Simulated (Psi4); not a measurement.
Psi4 1.11, HF/def2-svp, scf_type pk: In(Me)(NCO)2 ([CH3][In]([N]=C=O)[N]=C=O), 11 atoms. The geometry is a generated start, not checked to be a minimum at this level.

* **task**: energy
* **method**: scf
* **basis**: def2-svp
* **memory**: 7 GB
* **e_convergence**: 1e-08
* **d_convergence**: 1e-07
* **guess**: auto, which took SAD (default)
* **diis_max_vecs**: 10 (default)
* **scf_initial_accelerator**: adiis (default)
* **effective core potentials**: those of the basis set, past Kr
* **basis functions**: 139

```xyz
11

In     0.1010     0.0030     0.0513
C      2.0639    -0.7858    -0.5774
H      2.0984    -1.8410    -0.3223
H      2.8247    -0.2364    -0.0306
H      2.1612    -0.6320    -1.6489
N     -0.6514    -0.2158     1.9055
C     -1.3505    -0.2578     2.8680
O     -1.9832    -0.3231     3.8358
N     -1.1642     1.1445    -1.0466
C     -1.7551     1.4143    -2.0446
O     -2.3448     1.7301    -2.9902
```

The reference run uses exact four-centre integrals (scf_type = pk). Each setting ran once; only counts and results are compared.

Settings tried, all else as in the reference:
- scf_type = cd, cholesky_tolerance = 1e-05
- scf_type = cd, cholesky_tolerance = 0.01
- scf_type = dfdirj+snlink
- scf_type = cd, cholesky_tolerance = 0.001
- scf_type = dfdirj+cosx
- scf_type = dfdirj+cosx, cosx_radial_points_final = 25, cosx_spherical_points_final = 50
- scf_type = cd, cholesky_tolerance = 1e-06
- scf_type = mem_df
- scf_type = cd, cholesky_tolerance = 0.0001 (default)
- scf_type = dfdirj+cosx, cosx_radial_points_final = 50, cosx_spherical_points_final = 194
- scf_type = dfdirj+link
- scf_type = dfdirj+cosx, cosx_radial_points_final = 75, cosx_spherical_points_final = 302

Question: Which of these stay within 0.10 meV/atom in energy of the reference run?

Answer: Within it: scf_type = dfdirj+cosx, cosx_radial_points_final = 50, cosx_spherical_points_final = 194; scf_type = dfdirj+cosx, cosx_radial_points_final = 75, cosx_spherical_points_final = 302; scf_type = cd, cholesky_tolerance = 1e-06. Outside: scf_type = cd, cholesky_tolerance = 1e-05; scf_type = dfdirj+cosx; scf_type = dfdirj+link; scf_type = dfdirj+snlink; scf_type = cd, cholesky_tolerance = 0.0001 (default); scf_type = mem_df; scf_type = dfdirj+cosx, cosx_radial_points_final = 25, cosx_spherical_points_final = 50; scf_type = cd, cholesky_tolerance = 0.001; scf_type = cd, cholesky_tolerance = 0.01.

```
setting                                                                                   energy against the reference
----------------------------------------------------------------------------------------  ----------------------------
scf_type = dfdirj+cosx, cosx_radial_points_final = 50, cosx_spherical_points_final = 194              −0.0056 meV/atom
scf_type = dfdirj+cosx, cosx_radial_points_final = 75, cosx_spherical_points_final = 302               +0.019 meV/atom
scf_type = cd, cholesky_tolerance = 1e-06                                                              +0.024 meV/atom
scf_type = cd, cholesky_tolerance = 1e-05                                                               +0.20 meV/atom
scf_type = dfdirj+cosx                                                                                  −0.26 meV/atom
scf_type = dfdirj+link                                                                                  −0.30 meV/atom
scf_type = dfdirj+snlink                                                                                −0.31 meV/atom
scf_type = cd, cholesky_tolerance = 0.0001 (default)                                                    +0.79 meV/atom
scf_type = mem_df                                                                                       +0.86 meV/atom
scf_type = dfdirj+cosx, cosx_radial_points_final = 25, cosx_spherical_points_final = 50                  +2.2 meV/atom
scf_type = cd, cholesky_tolerance = 0.001                                                                +9.0 meV/atom
scf_type = cd, cholesky_tolerance = 0.01                                                                 +350 meV/atom
```

Total energies are compared; such shifts often cancel in part in energy differences. The DFDIRJ builders fit J, which adds its shift to that of exchange. With exchange from exact integrals (dfdirj+link) the total shift is −0.30 meV/atom, so the near-zero shifts of the two finer COSX grids come from errors that cancel, not from a more exact J or exchange. Psi4 runs the final COSX grid once, on the density of the start grid. Also tried and not ranked: scf_type = direct (same energy as a listed run). The tolerance is a choice made for this comparison.
